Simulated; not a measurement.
A structure of anatase TiO2 (0 0 1) on silicon (0 0 1) (film strained to the substrate, faces as cut) off equilibrium:

```
CELL_PARAMETERS angstrom
      3.86787     0.00000    -0.04399
      0.00000     3.86787    -0.05871
      0.86366    -0.55962    35.28960
ATOMIC_POSITIONS crystal
  Si 0.86414 0.90575 0.05474
  Si 0.36161 0.86550 0.01769
  Si 0.38020 0.44005 0.13281
  Si 0.87955 0.42094 0.09368
  Si 0.88472 0.96902 0.21032
  Si 0.38575 0.95320 0.17149
  Si 0.38376 0.49611 0.28785
  Si 0.88634 0.48148 0.24908
  Si 0.87910 0.02065 0.36538
  Si 0.38242 0.00801 0.32641
  Si 0.37700 0.60845 0.44037
  Si 0.87679 0.53378 0.40402
  Ti 0.32926 0.73075 0.51106
  Ti 0.75518 0.75063 0.70921
  O  0.30695 0.21037 0.51695
  O  0.29818 0.72182 0.56542
  Ti 0.78867 0.22547 0.64221
  Ti 0.29263 0.23319 0.57604
  O  0.79300 0.22670 0.58531
  O  0.78281 0.73501 0.65270
  O  0.28681 0.23026 0.63134
  O  0.76379 0.24688 0.69791
  Ti 0.25191 0.76049 0.77600
  Ti 0.85086 0.82510 0.97436
  O  0.26144 0.75280 0.71966
  O  0.25246 0.26774 0.78666
  O  0.75545 0.76061 0.76492
  O  0.25792 0.78076 0.83186
  Ti 0.73535 0.30783 0.91018
  Ti 0.26013 0.28268 0.84300
  O  0.75546 0.28759 0.85371
  O  0.73599 0.81693 0.92062
  O  0.24901 0.30849 0.89909
  O  0.83295 0.33494 0.96525
```

These are PBE (plane waves to 420 eV, PAW) values and carry that method's errors. Scalar-relativistic, without spin–orbit coupling; the runs are not spin-polarised. Its k-point mesh 6×6×1, Fermi–Dirac width 0.05 eV.

Problem. What forces act on the atoms (eV/Å, in the order given), and what is the pressure?

Solution. 
| atom | Fx | Fy | Fz |
|---|---|---|---|
| Si1 | -0.155 | 0.074 | 0.471 |
| Si2 | 0.095 | 0.028 | 0.658 |
| Si3 | -0.080 | -0.025 | -0.049 |
| Si4 | 0.041 | -0.041 | 0.042 |
| Si5 | -0.059 | -0.012 | -0.015 |
| Si6 | 0.014 | -0.016 | 0.048 |
| Si7 | -0.033 | -0.017 | -0.053 |
| Si8 | -0.003 | -0.001 | 0.004 |
| Si9 | -0.019 | 0.081 | -0.232 |
| Si10 | 0.002 | 0.038 | 0.062 |
| Si11 | -0.058 | -0.259 | -0.607 |
| Si12 | 0.146 | -0.032 | -0.113 |
| Ti13 | -0.190 | -0.018 | 0.347 |
| Ti14 | 0.014 | 0.010 | 0.016 |
| O15 | -0.022 | 0.115 | 0.427 |
| O16 | 0.073 | -0.025 | -0.118 |
| Ti17 | -0.021 | -0.001 | 0.320 |
| Ti18 | -0.044 | 0.001 | 0.352 |
| O19 | 0.049 | 0.031 | -0.043 |
| O20 | 0.012 | 0.031 | -0.117 |
| O21 | -0.034 | -0.024 | -0.203 |
| O22 | 0.010 | -0.005 | -0.072 |
| Ti23 | 0.009 | 0.014 | -0.006 |
| Ti24 | -0.174 | 0.325 | -0.946 |
| O25 | 0.029 | -0.002 | -0.021 |
| O26 | 0.014 | 0.016 | 0.043 |
| O27 | 0.025 | 0.009 | 0.008 |
| O28 | -0.001 | 0.021 | 0.101 |
| Ti29 | 0.026 | 0.101 | -0.475 |
| Ti30 | -0.009 | 0.003 | -0.195 |
| O31 | -0.043 | 0.003 | 0.224 |
| O32 | 0.103 | -0.015 | 0.294 |
| O33 | 0.174 | -0.002 | 0.026 |
| O34 | 0.108 | -0.406 | -0.178 |

Pressure: -0.82 GPa.
